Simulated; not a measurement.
Start of a relaxation of TiSe2 on TiSe2 (TiSe2 octahedral (1T); facing atoms over hollows or bridges):

```
CELL_PARAMETERS angstrom
      3.48297     0.00000     0.00000
     -1.74149     3.01634     0.00000
      0.00000     0.00000    27.30000
ATOMIC_POSITIONS crystal
  Se 0.66667 0.33333 0.32967
  Ti 0.00000 0.00000 0.38645
  Se 0.33333 0.66667 0.44322
  Se 0.66667 0.33333 0.55678
  Ti 0.33333 0.66667 0.61355
  Se 0.00000 0.00000 0.67033
```

All values below come from PBE (plane waves to 420 eV, PAW). Spin–orbit coupling is left out; the runs are not spin-polarised. Its k-point mesh 15×15×1, Fermi–Dirac width 0.05 eV. A dipole correction is on.

Without a dispersion term the force test is met over a range of spacings. Held fixed: the whole cell; free forces relaxed under 0.012 eV/Å.

### Question
What does it relax into, and how much energy is released?

### Answer
The energy falls by 0.043 eV, and the end has space group P3m1, which the start had and the run cannot lower; the largest move of an atom within the cell is 0.427 Å (Se1).

```
CELL_PARAMETERS angstrom
      3.48297     0.00000     0.00000
     -1.74149     3.01634     0.00000
      0.00000     0.00000    27.30000
ATOMIC_POSITIONS crystal
  Se 0.66667 0.33333 0.31402
  Ti 0.00000 0.00000 0.37169
  Se 0.33333 0.66667 0.42930
  Se 0.66667 0.33333 0.57070
  Ti 0.33333 0.66667 0.62832
  Se 0.00000 0.00000 0.68598
```
